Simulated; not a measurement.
## A computed series for AlSb: response to strain

Consider AlSb in the zinc blende structure (space group F-43m, No. 216; a = 6.1572 Å). Axes: x, y, z lie along the cube axes.

Strains are applied to the cell and any free atomic positions relax; under biaxial strain the out-of-plane vector relaxes too; under stress the whole cell relaxes.

Computed with PBEsol (PAW, without spin-orbit coupling), earlier PAW set.

| change | gap character | smallest direct gap | band gap | volume per atom |
|---|---|---|---|---|
| base | indirect, Γ → Γ–X (92 % along) | 1.48 eV | 1.14 eV | 29.18 Å³ |
| biaxial strain +1.29 %, plane normal [110], relaxed out of plane | indirect, Γ → R | 1.22 eV | 1.04 eV | … |
| isotropic strain −4.54 % | – | 2.61 eV | … | 25.38 Å³ |
| isotropic strain +2.32 % | direct at Γ | – | … | 31.26 Å³ |
| uniaxial stress, 2 GPa compression along z | indirect, Γ → Γ–M (86 % along) | … | 0.72 eV | 28.80 Å³ |

Problem. What belongs in the blanks?

Solution. 
- biaxial strain +1.29 %, plane normal [110], relaxed out of plane, volume per atom: 29.70 Å³
- isotropic strain −4.54 %, band gap: 0.86 eV
- isotropic strain +2.32 %, band gap: 0.96 eV
- uniaxial stress, 2 GPa compression along z, smallest direct gap: 1.38 eV

A biaxial case was relaxed in a doubled cell and then solved in the primitive one. With Sb present, leaving out spin-orbit coupling can change the band edges. Stability under load was not tested beyond the relaxation. Labels are those of the standard path for the cell's own space group.
